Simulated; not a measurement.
# InP: response to strain

Take InP in the zinc blende structure (space group F-43m, No. 216; a = 5.9598 Å) as the base. Axes: x, y, z lie along the cube axes.

Strains are applied to the cell and any free atomic positions relax.

Level of theory: PBE, no SOC, earlier PAW set.

| uniaxial strain ε_zz (%) | band gap (eV) |
|---|---|
| 0 | 0.44 |
| 0.46 | 0.41 |
| 1.82 | ? |
| 3.12 | 0.22 |

Q: Fit E_g = E₀ + Dε (ε in %) to the rows shown and predict the withheld row.

A: Least squares on the printed values gives E₀ = 0.44 eV, D = -70.8 meV per % of strain (largest residual 0.00 eV); this predicts 0.31 eV, and the run gives 0.31 eV, in agreement.

Stability against distortions was not tested. The zero or small gap of InP under uniaxial strain ε_zz = +3.12 % can change with the level of theory.
